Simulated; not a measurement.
A (5,5) silicon nanotube, stretched and compressed along its axis from its relaxed period of 3.846 Å, atoms relaxed at each length.

Computed with PBE (plane waves to 420 eV, PAW). Mesh 1×1×18. No spin polarisation. It repeats along c; a and b span vacuum. A hypothetical model, rolled from the flat sheet. Only distortions within the start's symmetry and period were free. Buckling under compression is shut out by symmetry and the short period. Energies are free energies at a Fermi–Dirac width of 0.05 eV, from the unstrained cell.

| strain (%) | energy (meV a period) | axial force (nN) | PBE gap (eV) |
|---|---|---|---|
| -3.0 | ___ | ___ | ___ |
| -1.5 | +54 | -3.02 | 0.52 |
| 0.0 | 0 | -0.04 | 0.49 |
| +1.5 | +52 | +2.84 | 0.48 |
| +3.0 | ___ | ___ | ___ |
| +6.0 | +773 | +10.14 | 0.36 |

### Question
Complete the blanks.

### Answer

- +3.0, energy (meV a period): +202
- +3.0, axial force (nN): +5.49
- +3.0, PBE gap (eV): 0.46
- -3.0, energy (meV a period): +219
- -3.0, axial force (nN): -6.20
- -3.0, PBE gap (eV): 0.53
